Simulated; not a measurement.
**H interstitial started on S in monolayer 1H MoS2**

Method: PBE, PAW (plane waves to 420 eV). Cell and caveats: 48-site cell; 3×3×1 Γ-centred k-points; start: bound to S, open side; not converged in cell size; relaxed from one start, so a lower configuration may exist.

Neighbours after relaxation, in Å: of the H atom: S 1.41, S 2.55, S 2.55, Mo 3.10, Mo 3.10.

Formation energies E_f are those of the neutral cell. Chemical conditions: S-rich (Δμ(H) = -0.15 eV, bounded by H2S molecule; only phases computed here count, gases as isolated molecules at 0 K). Reference phases: H: H2 molecule in a box.

The name describes the start; the neighbours show where the atoms ended.

```tsv
charge	moment (μB)	point group	largest move off a lattice site (Å)	E_f, S-rich (eV)
0	1.0	Cs	0.22	1.75
```

Point groups are those of the whole cell at tolerances of 0.03 and 0.1 Å ("near" where only the looser one holds); none is given for unsettled states.
